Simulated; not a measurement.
Li vacancy (V_Li) in LiTaO3 (R3c) (start: the Li site; 80-site cell, 2×2×2 Γ-centred sampling), charge −1. Level of theory: PBE, PAW (plane waves to 420 eV).

| Item | Result |
|---|---|
| total energy of the defect cell | -189309.2324 eV |
| total energy of the perfect cell | -189526.1805 eV |
| μ(Li) in bcc Li, atoms added −1 | -204.6867 eV |
| Δμ(Li), Ta-rich | -0.604 eV |
| valence-band maximum on the cell's zero | 7.390 eV |
| image correction with alignment | 0.144 eV |
| Fermi level above the maximum | 3.40 eV |

Question: Work out the formation energy.

Answer: E_f = E(defect) − E(perfect) − Σ n μ + q (E_VBM + E_F) + E_corr = 216.948 − (205.290) + (-10.790) + (0.144) = 1.01 eV.
